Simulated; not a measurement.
Pressure series in LaAlO3

The reference is LaAlO3 in the cubic perovskite structure (space group Pm-3m, No. 221; a = 3.7864 Å).

Cell and atoms are relaxed at each pressure.

The values are results of Kohn–Sham DFT with the r2SCAN functional, run with PAW and 500 eV plane waves, no spin-orbit coupling, earlier PAW set, not measurements.

Notes on the quantities. enthalpy: H = E + PV relative to the base's energy.

| variant | volume per atom | enthalpy |
|---|---|---|
| base | 10.86 Å³ | – |
| pressure −2 GPa | 10.96 Å³ | -0.14 eV/atom |
| pressure −1 GPa | 10.91 Å³ | -0.07 eV/atom |
| pressure 3 GPa | 10.71 Å³ | +0.20 eV/atom |
| pressure 7 GPa | … | +0.47 eV/atom |
| pressure 15 GPa | 10.20 Å³ | +0.98 eV/atom |
| pressure 30 GPa | … | +1.92 eV/atom |
| pressure 50 GPa | 9.19 Å³ | +3.09 eV/atom |
| pressure 75 GPa | 8.69 Å³ | +4.49 eV/atom |
| pressure 100 GPa | 8.30 Å³ | +5.81 eV/atom |

Problem. Some entries are withheld; estimate them.

Solution. 
- pressure 7 GPa, volume per atom: 10.53 Å³
- pressure 30 GPa, volume per atom: 9.71 Å³

Load acts through the strain it causes; cell and atoms are relaxed under it. Stability against distortions was not tested. No other phases were tried under pressure. Many cubic perovskites are stable only at high temperature; tilts and polar distortions were not tested.
